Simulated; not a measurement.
# Antifluorite Na2Te

Computed with HSE06 (plane waves, PAW).

Settings: plane-wave cutoff 500 eV, 6×6×6 k mesh, gaussian smearing 0.02 eV, scalar-relativistic PAW data made under PBE.

Cell: relaxed at this level.

- equilibrium volume per atom = 32.25 Å³/atom
- equilibrium lattice constant a = 7.287 Å
- band gap = 2.87 eV (on the SCF k mesh)

Spin–orbit coupling is not included; with these elements it can move the gap by several tenths of an eV or more.

Static lattice: no zero-point or thermal effects.

The result took very roughly 7 core-minutes.
